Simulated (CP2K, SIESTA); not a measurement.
A SIESTA input for a self-consistent single point of CsGeBr3 (P1, 5 atoms in the cell) (DFT, GGA PBEsol, numerical atomic orbitals DZP, PseudoDojo PBEsol standard norm-conserving potentials (rewritten from UPF to PSML)):

```
# files in the folder: Cs.psml Ge.psml Br.psml (PseudoDojo PBEsol standard)
SystemName  CsGeBr3
SystemLabel csgebr3

NumberOfAtoms                5
NumberOfSpecies              3
%block ChemicalSpeciesLabel
  1 55 Cs
  2 32 Ge
  3 35 Br
%endblock ChemicalSpeciesLabel
LatticeConstant              1.0 Bohr
%block LatticeVectors
    10.247347936    0.000000000    0.000000000
     0.000000000   10.247347936    0.000000000
     0.000000000    0.000000000   10.247347936
%endblock LatticeVectors
AtomicCoordinatesFormat      Bohr
%block AtomicCoordinatesAndAtomicSpecies
     0.018137806    0.034297874   -0.011620493  1
     5.162173254    4.919710755    5.235021651  2
     5.257494085    5.343838238   -0.021027558  3
     0.046133560    5.229334373    5.041336527  3
     4.887093446   -0.156149088    5.127311777  3
%endblock AtomicCoordinatesAndAtomicSpecies

XC.functional                GGA
XC.authors                   PBEsol
PAO.BasisSize                DZP
PAO.EnergyShift              0.01 Ry
MeshCutoff                   300 Ry
%block kgrid.MonkhorstPack
    3   0   0  0.0
    0   3   0  0.0
    0   0   3  0.0
%endblock kgrid.MonkhorstPack
OccupationFunction           FD
ElectronicTemperature        10.0 meV

MaxSCFIterations             150
SCF.Mixer.Method             Broyden
SCF.Mixer.Weight             0.2
SCF.Mixer.History            6
SCF.DM.Tolerance             1.0E-04
Diag.ParallelOverK           true
WriteForces                  true
Charge.Mulliken              end
```

### Question
Give the CP2K input for the same structure, mesh, smearing and functional.

### Answer
One input that does it (others would too):

```
&GLOBAL
  PROJECT calc
  RUN_TYPE ENERGY_FORCE
  PRINT_LEVEL MEDIUM
&END GLOBAL
&FORCE_EVAL
  METHOD Quickstep
  STRESS_TENSOR ANALYTICAL
  &DFT
    BASIS_SET_FILE_NAME BASIS_MOLOPT
    POTENTIAL_FILE_NAME GTH_POTENTIALS
    &QS
      METHOD GPW
      EPS_DEFAULT 1E-10
    &END QS
    &MGRID
      CUTOFF 500
      REL_CUTOFF 50
      NGRIDS 5
    &END MGRID
    &SCF
      SCF_GUESS ATOMIC
      EPS_SCF 1E-6
      MAX_SCF 100
      ADDED_MOS 7
      &DIAGONALIZATION
        ALGORITHM STANDARD
      &END DIAGONALIZATION
      &MIXING
        METHOD BROYDEN_MIXING
        ALPHA 0.3
        NBUFFER 10
        BETA 1
      &END MIXING
      &SMEAR ON
        METHOD FERMI_DIRAC
        ELECTRONIC_TEMPERATURE [K] 116.05
      &END SMEAR
    &END SCF
    &KPOINTS
      SCHEME MONKHORST-PACK 3 3 3
    &END KPOINTS
    &XC
      &XC_FUNCTIONAL
        &PBE
          PARAMETRIZATION PBESOL
        &END PBE
      &END XC_FUNCTIONAL
    &END XC
    &PRINT
      &MO
        EIGENVALUES T
        OCCUPATION_NUMBERS T
        NDIGITS 8
        FILENAME mo
        &EACH
          QS_SCF 0
        &END EACH
        ADD_LAST NUMERIC
      &END MO
      &MULLIKEN ON
      &END MULLIKEN
    &END PRINT
  &END DFT
  &SUBSYS
    &CELL
      A 5.42266300 0.00000000 0.00000000
      B 0.00000000 5.42266300 0.00000000
      C 0.00000000 0.00000000 5.42266300
      PERIODIC XYZ
    &END CELL
    &COORD
      Cs       0.00959811     0.01814965    -0.00614930
      Ge       2.73170444     2.60339882     2.77025416
      Br       2.78214606     2.82783741    -0.01112730
      Br       0.02441283     2.76724458     2.66776040
      Br       2.58613848    -0.08263054     2.71325655
    &END COORD
    &KIND Cs
      BASIS_SET DZVP-MOLOPT-SR-GTH
      POTENTIAL GTH-PBE-q9
    &END KIND
    &KIND Ge
      BASIS_SET DZVP-MOLOPT-SR-GTH
      POTENTIAL GTH-PBE-q4
    &END KIND
    &KIND Br
      BASIS_SET DZVP-MOLOPT-SR-GTH
      POTENTIAL GTH-PBE-q7
    &END KIND
  &END SUBSYS
  &PRINT
    &FORCES ON
    &END FORCES
    &STRESS_TENSOR ON
    &END STRESS_TENSOR
  &END PRINT
&END FORCE_EVAL
```

Basis settings and potentials, where a program has them, do not carry over. This input uses DFT PBEsol, GPW, DZVP-MOLOPT-SR-GTH basis, GTH-PBE potentials (GTH_POTENTIALS).

The starting cell comes from a database of computed structures (which also holds hypothetical and non-ambient phases and stackings), without a prior relaxation at this level. Its atoms were displaced at random from the sites of space group no. 221. For this run, on top of that: lattice scaled by 0.98.
